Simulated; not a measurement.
Step 1 of the relaxation of W vacancy + Sc on the W site in bcc W, charge 0: positions (Å) and forces (eV/Å). Computed with PBE, PAW (plane waves to 420 eV). 4×4×4 shifted k-points, no spin polarisation. The relaxation began from host sites. No random moves were made, so the site's symmetry is held.

```
53
Lattice="9.5529 0.0000 0.0000 0.0000 9.5529 0.0000 0.0000 0.0000 9.5529" Properties=species:S:1:pos:R:3:forces:R:3 pbc="T T T"
Sc     1.5921     1.5921     1.5921   -0.8044   -0.8044   -0.8044
W      0.0000     0.0000     3.1843   -0.6650   -0.6650    0.3828
W      1.5921     1.5921     4.7764    0.0392    0.0392   -0.2176
W      0.0000     0.0000     6.3686   -0.0124   -0.0124    0.4829
W      1.5921     1.5921     7.9607   -0.1410   -0.1410    0.2513
W      0.0000     3.1843     0.0000   -0.6650    0.3828   -0.6650
W      1.5921     4.7764     1.5921    0.0392   -0.2176    0.0392
W      0.0000     3.1843     3.1843   -0.4283    0.3660    0.3660
W      1.5921     4.7764     4.7764   -0.0692    0.0288    0.0288
W      0.0000     3.1843     6.3686   -0.0224   -0.0576    0.0526
W      1.5921     4.7764     7.9607    0.0323    0.0202   -0.0447
W      0.0000     6.3686     0.0000   -0.0124    0.4829   -0.0124
W      1.5921     7.9607     1.5921   -0.1410    0.2513   -0.1410
W      0.0000     6.3686     3.1843   -0.0224    0.0526   -0.0576
W      1.5921     7.9607     4.7764    0.0323   -0.0447    0.0202
W      0.0000     6.3686     6.3686    0.0839    0.0657    0.0657
W      1.5921     7.9607     7.9607   -0.2829    0.3097    0.3097
W      3.1843     0.0000     0.0000    0.3828   -0.6650   -0.6650
W      4.7764     1.5921     1.5921   -0.2176    0.0392    0.0392
W      3.1843     0.0000     3.1843    0.3660   -0.4283    0.3660
W      4.7764     1.5921     4.7764    0.0288   -0.0692    0.0288
W      3.1843     0.0000     6.3686   -0.0576   -0.0224    0.0526
W      4.7764     1.5921     7.9607    0.0202    0.0323   -0.0447
W      3.1843     3.1843     0.0000    0.3660    0.3660   -0.4283
W      4.7764     4.7764     1.5921    0.0288    0.0288   -0.0692
W      3.1843     3.1843     3.1843    0.5838    0.5838    0.5838
W      4.7764     4.7764     4.7764   -0.1437   -0.1437   -0.1437
W      3.1843     3.1843     6.3686   -0.0409   -0.0409    0.1170
W      4.7764     4.7764     7.9607   -0.0763   -0.0763    0.1056
W      3.1843     6.3686     0.0000   -0.0576    0.0526   -0.0224
W      4.7764     7.9607     1.5921    0.0202   -0.0447    0.0323
W      3.1843     6.3686     3.1843   -0.0409    0.1170   -0.0409
W      4.7764     7.9607     4.7764   -0.0763    0.1056   -0.0763
W      3.1843     6.3686     6.3686   -0.0809    0.0346    0.0346
W      4.7764     7.9607     7.9607   -0.1902    0.0825    0.0825
W      6.3686     0.0000     0.0000    0.4829   -0.0124   -0.0124
W      7.9607     1.5921     1.5921    0.2513   -0.1410   -0.1410
W      6.3686     0.0000     3.1843    0.0526   -0.0224   -0.0576
W      7.9607     1.5921     4.7764   -0.0447    0.0323    0.0202
W      6.3686     0.0000     6.3686    0.0657    0.0839    0.0657
W      7.9607     1.5921     7.9607    0.3097   -0.2829    0.3097
W      6.3686     3.1843     0.0000    0.0526   -0.0576   -0.0224
W      7.9607     4.7764     1.5921   -0.0447    0.0202    0.0323
W      6.3686     3.1843     3.1843    0.1170   -0.0409   -0.0409
W      7.9607     4.7764     4.7764    0.1056   -0.0763   -0.0763
W      6.3686     3.1843     6.3686    0.0346   -0.0809    0.0346
W      7.9607     4.7764     7.9607    0.0825   -0.1902    0.0825
W      6.3686     6.3686     0.0000    0.0657    0.0657    0.0839
W      7.9607     7.9607     1.5921    0.3097    0.3097   -0.2829
W      6.3686     6.3686     3.1843    0.0346    0.0346   -0.0809
W      7.9607     7.9607     4.7764    0.0825    0.0825   -0.1902
W      6.3686     6.3686     6.3686    0.0980    0.0980    0.0980
W      7.9607     7.9607     7.9607    0.1692    0.1692    0.1692
```

The cell's energy here lies 0.34 eV above the relaxed end, reached after 6 steps.
